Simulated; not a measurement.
Base system: AlAs in the zinc blende structure (space group F-43m, No. 216; a = 5.678 Å).

Level of theory: r2SCAN (PAW, no spin-orbit coupling).

Before the change:

| Item | Result |
|---|---|
| Gap character | indirect, Γ → X |
| Lattice parameter a | 567.8 pm |
| Width of the top valence band | 2.85 eV |

One thing is altered: In takes the place of Al on all its sites; the structure is relaxed again.

Question: How does this affect the gap character?

Answer: The gap character becomes direct at Γ (base: indirect, Γ → X).

Question: Predict the new lattice parameter a.

Answer: The lattice parameter a increases by 43.2 pm, from 567.8 pm to 611.0 pm.

Question: What does the calculation give for the width of the top valence band after the change?

Answer: The width of the top valence band decreases by 0.05 eV (2.85 eV → 2.80 eV).

Whether these cells are dynamically stable was not tested. A zero or small gap of InAs can be the functional's error rather than a property of the material.
